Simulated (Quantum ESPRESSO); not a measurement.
Output of a Quantum ESPRESSO run (abridged):

```
     Message from routine setup:
     using ibrav=0 with symmetry is DISCOURAGED, use correct ibrav instead
     G-vector sticks info
     --------------------
     sticks:   dense  smooth     PW     G-vecs:    dense   smooth      PW
     Sum         717     717    221                14243    14243    2373

     bravais-lattice index     =            0
     lattice parameter (alat)  =       6.0981  a.u.
     unit-cell volume          =     226.7741 (a.u.)^3
     number of atoms/cell      =            2
     number of atomic types    =            2
     number of electrons       =        29.00
     number of Kohn-Sham states=           19
     kinetic-energy cutoff     =      60.0000  Ry
     charge density cutoff     =     240.0000  Ry
     scf convergence threshold =      1.0E-10
     mixing beta               =       0.7000
     number of iterations used =            8  plain     mixing
     Exchange-correlation= PBESOL
                           (   1   4  10   8   0   0   0)

     crystal axes: (cart. coord. in units of alat)
               a(1) = (   1.000000   0.000000   0.000000 )
               a(2) = (   0.000000   1.000000   0.000000 )
               a(3) = (   0.000000   0.000000   1.000000 )

     reciprocal axes: (cart. coord. in units 2 pi/alat)
               b(1) = (  1.000000  0.000000  0.000000 )
               b(2) = (  0.000000  1.000000  0.000000 )
               b(3) = (  0.000000  0.000000  1.000000 )

     ./Rh_ONCV_PBE-1.0.oncvpsp.upf
     Pseudo is Norm-conserving, Zval = 17.0
     Using radial grid of 1442 points,  6 beta functions with:

     ./Hf-sp.oncvpsp.upf
     Pseudo is Norm-conserving + core correction, Zval = 12.0
     Using radial grid of 1656 points,  8 beta functions with:

     atomic species   valence    mass     pseudopotential
     Rh               17.00   102.90550     Rh( 1.00)
     Hf               12.00   178.49000     Hf( 1.00)

     48 Sym. Ops., with inversion, found

   Cartesian axes

     site n.     atom                  positions (alat units)
         1        Rh     tau(   1) = (   0.5000000   0.5000000   0.5000000  )
         2        Hf     tau(   2) = (   0.0000000   0.0000000   0.0000000  )

   Crystallographic axes

     site n.     atom                  positions (cryst. coord.)
         1        Rh     tau(   1) = (  0.5000000  0.5000000  0.5000000  )
         2        Hf     tau(   2) = (  0.0000000  0.0000000  0.0000000  )

     number of k points=    20  Marzari-Vanderbilt smearing, width (Ry)=  0.0147
                       cart. coord. in units 2pi/alat
        k(    1) = (   0.0000000   0.0000000   0.0000000), wk =   0.0058309
        k(    2) = (   0.0000000   0.0000000   0.1428571), wk =   0.0349854
        k(    3) = (   0.0000000   0.0000000   0.2857143), wk =   0.0349854
   [... 17 lines left out ...]

     Dense  grid:    14243 G-vectors     FFT dimensions: (  32,  32,  32)

     Initial potential from superposition of free atoms

     starting charge      28.9977, renormalised to      29.0000

     Self-consistent Calculation

     iteration #  1     ecut=    60.00 Ry     beta= 0.70
     Davidson diagonalization with overlap

---- Real-time Memory Report at c_bands before calling an iterative solver
            55 MiB given to the printing process from OS
            26 MiB allocation reported by mallinfo(arena+hblkhd)
------------------
     ethr =  1.00E-02,  avg # of iterations =  2.5

     total energy              =    -329.22172988 Ry
     estimated scf accuracy    <       0.37371818 Ry

     iteration #  2     ecut=    60.00 Ry     beta= 0.70
     Davidson diagonalization with overlap

---- Real-time Memory Report at c_bands before calling an iterative solver
            59 MiB given to the printing process from OS
            31 MiB allocation reported by mallinfo(arena+hblkhd)
------------------
     ethr =  1.29E-03,  avg # of iterations =  2.7

     total energy              =    -328.80108312 Ry
     estimated scf accuracy    <       5.09426556 Ry

     iteration #  3     ecut=    60.00 Ry     beta= 0.70
     Davidson diagonalization with overlap

---- Real-time Memory Report at c_bands before calling an iterative solver
            61 MiB given to the printing process from OS
            31 MiB allocation reported by mallinfo(arena+hblkhd)
------------------
     ethr =  1.29E-03,  avg # of iterations =  2.4

     total energy              =    -329.44683326 Ry
     estimated scf accuracy    <       0.02378906 Ry

   [... 6 blocks of this kind left out ...]

     iteration # 10     ecut=    60.00 Ry     beta= 0.70
     Davidson diagonalization with overlap

---- Real-time Memory Report at c_bands before calling an iterative solver
            65 MiB given to the printing process from OS
            34 MiB allocation reported by mallinfo(arena+hblkhd)
------------------
     ethr =  3.50E-11,  avg # of iterations =  2.0

     total energy              =    -329.45128555 Ry
     estimated scf accuracy    <          1.3E-09 Ry

     iteration # 11     ecut=    60.00 Ry     beta= 0.70
     Davidson diagonalization with overlap

---- Real-time Memory Report at c_bands before calling an iterative solver
            65 MiB given to the printing process from OS
            34 MiB allocation reported by mallinfo(arena+hblkhd)
------------------
     ethr =  4.52E-12,  avg # of iterations =  2.0

     End of self-consistent calculation

          k = 0.0000 0.0000 0.0000 (  1791 PWs)   bands (ev):

   -59.2444 -42.4222 -27.0305 -27.0305 -27.0305 -10.9903 -10.9903 -10.9903
    11.3937  14.2975  14.2975  17.1453  17.1453  17.1453  21.0545  21.0545
    24.8423  24.8423  24.8423

     occupation numbers
     1.0000   1.0000   1.0000   1.0000   1.0000   1.0000   1.0000   1.0000
     1.0000   1.0000   1.0000   1.0000   1.0000   1.0000   0.0000   0.0000
     0.0000   0.0000   0.0000

          k = 0.0000 0.0000 0.1429 (  1795 PWs)   bands (ev):

   -59.2437 -42.4194 -27.0405 -27.0292 -27.0292 -11.0689 -10.9872 -10.9872
    11.8296  14.4900  14.5898  17.1034  17.1034  17.2408  20.6438  21.1728
    23.5028  23.5028  24.6173

     occupation numbers
     1.0000   1.0000   1.0000   1.0000   1.0000   1.0000   1.0000   1.0000
     1.0000   1.0000   1.0000   1.0000   1.0000   1.0000   0.0000   0.0000
     0.0000   0.0000   0.0000

   [... 18 blocks of this kind left out ...]

     the Fermi energy is    19.6946 ev

!    total energy              =    -329.45128555 Ry
     estimated scf accuracy    <          2.8E-12 Ry
     smearing contrib. (-TS)   =      -0.00147098 Ry
     internal energy E=F+TS    =    -329.44981457 Ry

     The total energy is F=E-TS. E is the sum of the following terms:
     one-electron contribution =     -79.07278855 Ry
     hartree contribution      =      54.87327010 Ry
     xc contribution           =     -50.13347313 Ry
     ewald contribution        =    -255.11682299 Ry

     convergence has been achieved in  11 iterations

     Forces acting on atoms (cartesian axes, Ry/au):

     atom    1 type  1   force =     0.00000000    0.00000000    0.00000000
     atom    2 type  2   force =     0.00000000    0.00000000    0.00000000

     Total force =     0.000000     Total SCF correction =     0.000000

          total   stress  (Ry/bohr**3)                   (kbar)     P=        9.58
   0.00006512   0.00000000   0.00000000            9.58        0.00        0.00
   0.00000000   0.00006512   0.00000000            0.00        9.58        0.00
   0.00000000   0.00000000   0.00006512            0.00        0.00        9.58

   JOB DONE.
```

### Question
Reconstruct the input of this run.

### Answer
Other spellings and defaults could give the same log, and not every line can be read from it. The input that was run (DFT, PBEsol, plane waves, SSSP 1.1.2 efficiency (PBE) pseudopotentials):

```fortran
&CONTROL
    calculation = 'scf',
    prefix = 'HfRh',
    outdir = './tmp',
    pseudo_dir = './',
    verbosity = 'high',
    tprnfor = .true.,
    tstress = .true.,
/
&SYSTEM
    ibrav = 0,
    nat = 2,
    ntyp = 2,
    ecutwfc = 60,
    occupations = 'smearing',
    smearing = 'cold',
    degauss = 0.0147,
    input_dft = 'pbesol',
/
&ELECTRONS
    conv_thr = 1.0d-10,
/
ATOMIC_SPECIES
Rh   102.9055  Rh_ONCV_PBE-1.0.oncvpsp.upf
Hf   178.4900  Hf-sp.oncvpsp.upf
ATOMIC_POSITIONS {crystal}
Rh    0.50000000    0.50000000    0.50000000
Hf    0.00000000    0.00000000    0.00000000
K_POINTS {automatic}
7 7 7  0 0 0
CELL_PARAMETERS {bohr}
   6.09814620     0.00000000     0.00000000
   0.00000000     6.09814620     0.00000000
   0.00000000     0.00000000     6.09814620
```

The starting cell comes from a database of published, mostly measured structures (it also holds non-ambient and calculated ones), without a prior relaxation at this level. Spin polarisation is off.
